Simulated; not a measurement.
A self-consistent single point of TlPdF₃ (P1, 5 atoms in the cell) with the unnamed code.

Computed with PBEsol, default PAW files made with PBE (plane waves; the unnamed code).

The change in words: lattice scaled by 0.98; kpoints.mp_grid.grid: 6 6 6 → 7 7 7; scf.occupations.width: 0.1 eV → 0.05 eV. Reference geometry:
```yaml
crystal:
  lattice:
    - [4.29269, 0.00000, 0.00000]
    - [0.01633, 4.29273, 0.00000]
    - [0.00345, 0.03399, 4.29343]
  atoms:
    - { symbol: Tl, position: [0.99900, 0.99800, 0.00504] }
    - { symbol: Pd, position: [0.50009, 0.49781, 0.48724] }
    - { symbol: F, position: [0.00007, 0.49642, 0.48572] }
    - { symbol: F, position: [0.50151, 0.49987, 0.98714] }
    - { symbol: F, position: [0.49931, 0.99780, 0.48651] }
```

Reference input (self-consistent single point, DFT, PBEsol, plane waves, default PAW files made with PBE): basis.ecutwfc = 420 eV; kpoints.mp_grid.grid = 6 6 6; hamiltonian.xc = pbesol; hamiltonian.pseudopotentials = {kind: paw} (the program's default PAW files); scf.occupations.method = gaussian; scf.occupations.width = 0.1 eV. This run's input differs from it in these lines:

Unnamed-code input:
```diff
@@ -2,11 +2,11 @@
   lattice:
-    - [4.292687, 0.000000, 0.000000]
-    - [0.016333, 4.292726, 0.000000]
-    - [0.003447, 0.033993, 4.293425]
+    - [4.206833, 0.000000, 0.000000]
+    - [0.016006, 4.206871, 0.000000]
+    - [0.003378, 0.033313, 4.207556]
   atoms:
-    - { symbol: Tl, position_ang: [4.308163, 4.318296, 4.315047] }
-    - { symbol: Pd, position_ang: [2.156540, 2.153525, 2.091928] }
-    - { symbol: F, position_ang: [0.010083, 2.147506, 2.085402] }
-    - { symbol: F, position_ang: [2.164393, 2.179361, 4.238212] }
-    - { symbol: F, position_ang: [2.161356, 4.299820, 2.088794] }
+    - { symbol: Tl, position_ang: [4.221999, 4.231930, 4.228745] }
+    - { symbol: Pd, position_ang: [2.113409, 2.110454, 2.050090] }
+    - { symbol: F, position_ang: [0.009881, 2.104556, 2.043694] }
+    - { symbol: F, position_ang: [2.121104, 2.135773, 4.153447] }
+    - { symbol: F, position_ang: [2.118128, 4.213823, 2.047018] }
 basis:
@@ -14,3 +14,3 @@
 kpoints:
-  mp_grid: { grid: [6, 6, 6] }
+  mp_grid: { grid: [7, 7, 7] }
 hamiltonian:
@@ -19,3 +19,3 @@
 scf:
-  occupations: { method: gaussian, width: 0.1 }
+  occupations: { method: gaussian, width: 0.05 }
 output:
```

Output (repeated stretches shortened):

```
SCF iter   1: F=—  HF=-20602.126296 eV  |F-HF|=—  |Δ(HF+E_count)|=         —  Δρ=1.43e-2  dr2=9.49e-2  ethr=1.77e-3  ⟨swp⟩=5.5  Hψ=20955  notcnv=0  defer=38
all-band conjugate gradients solve this SCF's bands
preconditioner: auto → LDOS
SCF iter   2: F=—  HF=-20602.136150 eV  |F-HF|=—  |Δ(HF+E_count)|=   9.85e-3  Δρ=1.61e-2  dr2=1.09e-1  ethr=1.83e-4  ⟨swp⟩=2.7  Hψ=12340  notcnv=0  defer=228
   [... lines left out ...]
SCF iter   4: F=—  HF=-20602.100298 eV  |F-HF|=—  |Δ(HF+E_count)|=   4.57e-4  Δρ=3.94e-4  dr2=1.13e-4  ethr=3.29e-6  ⟨swp⟩=2.2  Hψ=9341  notcnv=0  defer=228
SCF iter   5: F=—  HF=-20602.100267 eV  |F-HF|=—  |Δ(HF+E_count)|=   3.10e-5  Δρ=1.14e-4  dr2=9.72e-6  ethr=2.18e-7  ⟨swp⟩=2.0  Hψ=7887  notcnv=0  defer=228
SCF iter   6: F=—  HF=-20602.100062 eV  |F-HF|=—  |Δ(HF+E_count)|=   2.05e-4  Δρ=2.00e-5  dr2=1.35e-7  ethr=1.87e-8  ⟨swp⟩=2.0  Hψ=8556  notcnv=0  defer=228
SCF iter   7: F=-20602.100062 eV  HF=-20602.100062 eV  |F-HF|=1.08e-9  |Δ(HF+E_count)|=   7.47e-8  Δρ=4.48e-6  dr2=7.37e-9  ethr=1.92e-10  ⟨swp⟩=8.7  Hψ=21697  notcnv=0
SCF 1 converged in 7 iterations: F = -20602.100062 eV  dr2 = 7.37e-9
Free energy (F): -20602.100062 eV
Internal energy: -20602.098120 eV  (E = F + TS)
E sigma→0 (E₀):  -20602.099091 eV
Entropy (-TS):   -0.001942 eV (-0.388 meV/atom)
Fermi energy:    8.739293 eV
--- Forces (eV/Å), atoms counted from 1 ---
  atom   1  Tl     0.00442396     0.00174270    -0.06710061
  atom   2  Pd    -0.00164903     0.00214058     0.04019050
  atom   3  F      0.00237463     0.00998474     0.01874251
  atom   4  F     -0.01133888    -0.01565225    -0.00407822
  atom   5  F      0.00616408     0.00184486     0.01216811
--- Stress (GPa, compression-positive) ---
        3.010361      -0.044676      -0.010524
       -0.044676       3.010490      -0.090580
       -0.010524      -0.090580       2.962984
  P = ⅓ Tr σ = 2.9946 GPa (29.946 kbar)
  The stress holds the Pulay correction. Without it, at fixed plane waves, as pw.x and ABINIT print it: P = 2.4392 GPa
```

The run converged in 7 iterations. Against the reference run the free energy falls by 1.7 meV/atom, the pressure goes from -2.11 to 2.99 GPa and the largest force goes from 0.033 to 0.067 eV/Å. The energy change is small and mixes the compression with the changes of k-mesh and smearing, so neither its sign nor its size can be put down to the compression alone.

The starting cell comes from a database of computed structures (which also holds hypothetical and non-ambient phases and stackings), without a prior relaxation at this level. Its lattice was rescaled by up to half a per cent. One atom was moved a little off its site on purpose. For this run, on top of that: lattice scaled by 0.98. Spin-orbit coupling is off. Spin polarisation is off, so a magnetic state, which octahedral Pd(II) may prefer, was not tried. The unnamed code's pressure includes its estimate of the finite-basis (Pulay) stress. Without the estimate this run gives 2.44 GPa.

Cost on one core of a shared machine: roughly 40 s.
